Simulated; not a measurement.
```xyz
55
Lattice="5.2096 0.0000 -0.0171 -2.6048 4.5116 -0.0026 1.0050 -1.4396 24.7525" Properties=species:S:1:pos:R:3 pbc="T T T"
Mg     0.3793     2.1056     0.5388
Mg     2.9838     0.5994     0.5339
Mg     3.0139     3.6072     1.3147
Mg     1.3223     0.6545     3.3617
Mg     1.2366     3.6117     3.3528
Mg     3.9273     2.0568     3.3498
Mg    -0.4380     3.6176     5.8156
Mg     2.1753     2.1190     5.8100
Mg     4.7804     0.6042     5.8053
Mg     0.4420     2.1199     8.2707
Mg     3.0502     0.6180     8.2657
Mg     3.0501     3.6219     8.2611
Mg     1.3193     0.6228    10.7179
Mg     1.3194     3.6310    10.7105
Mg     3.9244     2.1267    10.7364
Mg    -0.3971     3.6616    13.2220
Mg     2.1648     2.1344    13.2163
Mg     4.8112     0.6094    13.2136
O     -0.4040     3.6073     2.1193
O      2.1438     2.0645     2.1325
O      4.7481     0.6398     2.1299
O      0.4314     2.1124     4.6046
O      3.0356     0.6047     4.5997
O      3.0374     3.6143     4.5541
O      1.3076     0.6114     7.0478
O      1.3108     3.6205     7.0405
O      3.9124     2.1181     7.0327
O     -0.4223     3.6236     9.4999
O      2.1883     2.1231     9.4953
O      4.7867     0.6235     9.4900
O      0.4853     2.1302    11.9539
O      3.0438     0.5991    11.9496
O      3.0432     3.6624    11.9421
Ta     3.9278     2.1461    15.3176
N      5.5637    -0.6922    14.8413
N      0.6503     2.1458    14.8478
N      2.9582     0.4707    14.8460
Ta     3.9351     2.1539    17.9442
Ta     3.9303    -0.8586    16.3144
Ta     1.3256     0.6454    16.3192
N      5.5166    -0.5864    17.8449
N      0.7711     2.1537    17.8539
N      2.9117     0.3819    17.8511
Ta     3.9448     2.1610    20.7508
Ta     3.9396    -0.8503    19.3163
Ta     1.3348     0.6535    19.3211
N      5.5268    -0.5786    20.7808
N      0.7814     2.1611    20.7899
N      2.9219     0.3891    20.7870
Ta     3.9554     2.1676    23.4494
Ta     3.9509    -0.8430    22.2986
Ta     1.3462     0.6611    22.3036
N      5.5660    -0.6152    23.7330
N      0.7417     2.1682    23.7411
N      2.9614     0.4398    23.7388
```

The first 33 atoms are the substrate (MgO-rs), the rest the film (TaN-e).

Calculation: PBE (plane waves to 420 eV, PAW). No spin–orbit coupling; the runs are not spin-polarised; PBE gaps are too small against experiment. Its k-point mesh 6×6×1, Fermi–Dirac width 0.05 eV.

Problem. Describe the bonding at the interfaces and give the barriers.

Solution. A periodic stack without vacuum, epsilon TaN (0 0 1) on rock-salt MgO (1 1 1) (film strained to the substrate, started from cuts of the bulks and a machine-learned relaxation; slabs Mg18O15 and Ta10N12, which can lie off the formulas): substrate slab Mg18O15, film Ta10N12, surface cells [[-1, 2], [-1, -1]] and [[-1, -1], [1, 0]], film strained by -0.3 and -0.3 %, outermost planes Mg/Mg and NTa/NTa as cut, which need not be the usual terminations and can put a slab off its formula.
```
Item                                                                                        Value
--------------------------------------------------------------------------------  ---------------
interface area                                                                            23.5 Å²
period                                                                                    24.75 Å
heights between the nearest atoms of the two slabs at the two interfaces          1.62 and 1.55 Å
Mg–Ta contacts across the interfaces within 1.22 times the sum of covalent radii  18, mean 3.29 Å
Mg–N contacts across the interfaces within 1.22 times the sum of covalent radii   15, mean 2.33 Å
hole barrier (PBE)                                                                        3.68 eV
electron barrier (PBE)                                                                    0.78 eV
```
